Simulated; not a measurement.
## Predicting one run from its neighbours: the energy against the vacuum, a (110) slab of ZnS (cut from a parent of space group no. 216; 12 atoms in the cell)

```xyz
12
Lattice="5.4371 0.0000 0.0000 0.0000 3.8446 0.0000 0.0000 0.0000 39.6114" Properties=species:S:1:pos:R:3 pbc="T T T"
S      1.3593     0.9611    15.0000
S      4.0778     2.8834    16.9223
S      1.3593     0.9611    18.8446
S      4.0778     2.8834    20.7669
S      1.3593     0.9611    22.6891
S      4.0778     2.8834    24.6114
Zn     0.0000     0.9611    16.9223
Zn     2.7185     2.8834    15.0000
Zn     0.0000     0.9611    20.7669
Zn     2.7185     2.8834    18.8446
Zn     0.0000     0.9611    24.6114
Zn     2.7185     2.8834    22.6891
```

Level of theory: PBE (plane waves, PAW).

Base settings: basis.ecutwfc = 420 eV; kpoints.mp_grid.grid = 3 5 1; hamiltonian.xc = pbe; hamiltonian.pseudopotentials = {kind: paw} (the program's default PAW files); scf.occupations.method = fermi_dirac; scf.occupations.width = 0.02 eV.

The last step of the ladder, which sets the zero, is vacuum between outermost atoms (Å) = 30.0.

The starting cell has typed, rounded lattice constants, without a prior relaxation at this level. The slab is cut from that crystal, and its faces are unrelaxed. Its lattice was rescaled by up to half a per cent. Spin polarisation is off, though cut faces can carry moments; a gap of a slab can lie between surface states. Forces in the cell shown exceed 1 eV/Å.

The differences are negative here: closer images bind.

An empirical form: the interaction of two facing surfaces decays exponentially with the gap, by the tails of the wave functions or, on ionic faces, by the in-plane pattern of charges: ln|ΔF| = a + b·d. One k-point is taken across the vacuum.

| vacuum (Å) | size of F less the last step's (meV/atom) | ln of it |
|---|---|---|
| 3.0 | 51.54 | 3.942 |
| 4.0 | ? | ? |
| 5.0 | 2.21 | 0.793 |
| 6.0 | 0.58 | -0.545 |
| 7.0 | 0.16 | -1.833 |

Question: Fit the line to the 4 rows given and predict the withheld one.

Answer: Means: x̄ = 5.2500, ȳ = 0.58925. Σ(x − x̄)(y − ȳ) = -12.68 and Σ(x − x̄)² = 8.750, so b = -1.450 and a = ȳ − b·x̄ = 8.2018; the decay length is 0.69 Å. The largest residual of the fitted rows is 0.16. At x = 4.0 the line gives 2.402, that is 11.0 meV/atom. The run gave 9.92 meV/atom, a miss of 1.08 meV/atom (11 %). The table is a window of a longer ladder. The rows were chosen because the form fits them, the withheld one included, so this shows the method and is no test of the form.

Left out of this page: 7 runs of the series outside the window shown, repeating another row's setting, or not comparable.

Keys are those of the program.
